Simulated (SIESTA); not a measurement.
A user runs SIESTA on Hf2Ni (I4/mcm, 6 atoms in the cell) and asks whether the run is sound. The aim is a self-consistent single point with DFT, LDA PW92, numerical atomic orbitals DZP, PseudoDojo LDA standard norm-conserving potentials (rewritten from UPF to PSML).

This input was run:

```
# files in the folder: Ni.psml Hf.psml (PseudoDojo LDA standard)
SystemName  Hf2Ni
SystemLabel hf2ni

NumberOfAtoms                6
NumberOfSpecies              2
%block ChemicalSpeciesLabel
  1 28 Ni
  2 72 Hf
%endblock ChemicalSpeciesLabel
LatticeConstant              5.235254 Ang
%block LatticeVectors
    -0.611718171    0.611718171    0.501599349
     0.611718171   -0.611718171    0.501599349
     0.611718171    0.611718171   -0.501599349
%endblock LatticeVectors
AtomicCoordinatesFormat      Ang
%block AtomicCoordinatesAndAtomicSpecies
     0.000000000    0.000000000    1.313000000  1
     0.000000000   -0.000000000    3.939000000  1
     1.044015000    4.246515000    0.000000000  2
     2.158485000    1.044015000    0.000000000  2
     2.158485000   -1.044015000    2.626000000  2
     1.044015000    2.158485000    2.626000000  2
%endblock AtomicCoordinatesAndAtomicSpecies

XC.functional                LDA
XC.authors                   PW92
PAO.BasisSize                DZP
PAO.EnergyShift              0.01 Ry
MeshCutoff                   400 eV
%block kgrid.MonkhorstPack
    5   0   0  0.0
    0   5   0  0.0
    0   0   5  0.0
%endblock kgrid.MonkhorstPack
OccupationFunction           MP
OccupationMPOrder            0
ElectronicTemperature        0.05 eV
Spin                         polarized
%block DM.InitSpin
  1 +2.00
  2 +2.00
  3 +0.00
  4 +0.00
  5 +0.00
  6 +0.00
%endblock DM.InitSpin

MaxSCFIterations             150
SCF.Mixer.Method             Broyden
SCF.Mixer.Weight             0.1
SCF.Mixer.History            6
SCF.DM.Tolerance             1.0E-05
Diag.ParallelOverK           true
WriteForces                  true
Charge.Mulliken              end
```

Output (repeated stretches shortened):

```
reinit: Reading from file input.fdf

reinit: System Name: Hf2Ni
reinit: System Label: hf2ni

NOTE on units for spin output:
{S} is the spin magnetic moment, in units of the Bohr magneton,
assuming a g-factor for the electron spin of exactly 2.
   [... lines left out ...]
diag: Orthogonalization factor                      =  0.100E-05
diag: Memory factor                                 =  1.0000

superc: Internal auxiliary supercell:     5 x     5 x     5  =     125
superc: Number of atoms, orbitals, and projectors:    750  14250  20500

                        Single-point calculation

superc: Internal auxiliary supercell:     5 x     5 x     5  =     125
superc: Number of atoms, orbitals, and projectors:    750  14250  20500

outcell: Unit cell vectors (Ang):
       -3.202500    3.202500    2.626000
        3.202500   -3.202500    2.626000
        3.202500    3.202500   -2.626000

outcell: Cell vector modules (Ang)   :    5.235254    5.235254    5.235254
outcell: Cell angles (23,13,12) (deg):    104.5723    104.5723    119.7883
outcell: Cell volume (Ang**3)        :    107.7291
new_DM -- step:     1
Initializing Density Matrix...

Attempting to read DM from file... Failed...
DM filled with atomic data (user-defined):

InitMesh: MESH = 16 x 16 x 16 = 4096
InitMesh: Mesh cutoff (required, used) =    29.399    34.493 Ry

stepf: Methfessel-Paxton step function
       Using Hermite-Gauss polynomials of order  0
        iscf     Eharris(eV)        E_KS(eV)     FreeEng(eV)     dDmax    Ef(eV) dHmax(eV)
   scf:    1   -15406.704700   -15355.832410   -15355.840420  0.978983 -2.958920 13.320231
     spin moment: {S} , |S| = {        0.0        0.0    0.51112 }     0.51112
   scf:    2   -15361.079507   -15358.733978   -15358.741251  0.045460 -3.028966  8.516381
     spin moment: {S} , |S| = {        0.0        0.0    0.44244 }     0.44244
   scf:    3   -15361.494885   -15360.499475   -15360.508021  0.063500 -3.174954  2.948598
   [... lines left out ...]
     spin moment: {S} , |S| = {        0.0        0.0    0.00090 }     0.00090
   scf:   15   -15361.135793   -15361.135792   -15361.140931  0.000032 -3.419550  0.000731
     spin moment: {S} , |S| = {        0.0        0.0    0.00068 }     0.00068
   scf:   16   -15361.135793   -15361.135793   -15361.140931  0.000015 -3.419543  0.000672
     spin moment: {S} , |S| = {        0.0        0.0    0.00057 }     0.00057
   scf:   17   -15361.135793   -15361.135793   -15361.140931  0.000008 -3.419535  0.000601
     spin moment: {S} , |S| = {        0.0        0.0    0.00051 }     0.00051
SCF Convergence by DM+H criterion
max |DM_out - DM_in|         :     0.0000082881
max |H_out - H_in|      (eV) :     0.0006006960
SCF cycle converged after 17 iterations

Using DM_out to compute the final energy and forces

siesta: E_KS(eV) =           -15361.1358

siesta: E_KS - E_eggbox =    -15361.1358

siesta: Atomic forces (eV/Ang):
     1    0.007851   -0.007852    0.000004
     2   -0.007852    0.007851    0.000021
     3   -0.581311   -0.581312    0.003274
     4    0.586593   -0.586591   -0.000000
     5    0.581310    0.581312   -0.003275
     6   -0.586593    0.586591   -0.000000
   Tot   -0.000002   -0.000002    0.000024
   Max    0.586593
   Res    0.389324    sqrt( Sum f_i^2 / 3N )
   Max    0.586593    constrained

   [... lines left out ...]
siesta: FreeEng =    -15361.140931
siesta: Cell volume =        107.729090 Ang**3
siesta:        4711.61252791       4717.20782236  kBar
   [... lines left out ...]

Mulliken Atomic Populations:
Atom #   charge [q] valence [e]      Sz [e]  Species
     1     0.756457   17.243543   -0.000005  Ni
     2     0.756456   17.243544   -0.000005  Ni
     3    -0.377475   12.377475    0.000108  Hf
     4    -0.378982   12.378982    0.000150  Hf
     5    -0.377474   12.377474    0.000108  Hf
     6    -0.378982   12.378982    0.000150  Hf
 Total    -0.000000                0.000507
```

Problem. Can these results be used? Check the input.

Solution. The run is not sound. The fault is an energy in the wrong unit. MeshCutoff is written as 400 eV where 400 Ry was meant. As 1 Ry is 13.6 eV, the log shows a required cutoff of only 29.399 Ry, and the real-space mesh is far too coarse. To fix it, keep the number and change its unit to Ry. The run converged in 17 iterations without an error; against the sound input the free energy drops by 16.0 eV/atom, the pressure goes from -13.34 to 471.2 GPa and the largest force goes from 0.102 to 0.830 eV/Å.

An input that runs soundly differs in these lines (not the only fix; some lines may just follow from the change or write a value another way):
```diff
-MeshCutoff                   400 eV
+MeshCutoff                   400 Ry
```

With that input, the run converged in 29 iterations: free energy E − TS -15265.2071 eV; Fermi level (on the code's own zero) -3.90 eV; pressure -13.34 GPa; largest force (vector length) 0.102 eV/Å; size of the cell's spin moment 0.00 μB (DFT, LDA PW92, numerical atomic orbitals DZP, PseudoDojo LDA standard norm-conserving potentials (rewritten from UPF to PSML)).

On the sound input: the starting cell comes from a database of published, mostly measured structures (it also holds non-ambient and calculated ones), without a prior relaxation at this level. The starting moments vanished: the run ended non-magnetic, which need not be the lowest state. Values carry the incompleteness of an atom-centred basis. With a pressure of about -13 GPa the cell is away from its equilibrium volume at this level.
